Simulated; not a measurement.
## Effect of I on a Cr site (antisite), symmetric start on CrI3

Base system: an 8-atom supercell of CrI3 in the BiI3 type structure (space group R-3, No. 148; a = 6.656 Å, c = 18.622 Å (hexagonal axes); ferromagnetic; layered, stacked along the Cartesian z axis) at its relaxed geometry.

The change: one Cr atom is replaced by I, atoms relaxed at fixed cell.

All numbers come from PBEsol-D3(BJ) (PAW, spin-orbit coupling left out), earlier PAW set. Settings: 5×5×5 k-points, 0.01 eV Fermi–Dirac smearing.

The pressure goes from zero to 3.9 GPa and the energy gained by relaxation comes out as 3.02 eV.

Other magnetic orders, which the real material may have, were not ruled out. In so small a cell the defect repeats every few ångströms: this is an ordered compound, not a dilute defect. The mesh was chosen for an insulator and is coarse for the gapless case. The defect started on the symmetric site and kept its symmetry, so it may sit on a saddle. The defect cell is spin-polarised and ends with 3.0 μB. The D3 term's C6 switches between coordination references near this geometry, which can add small steps to energies.
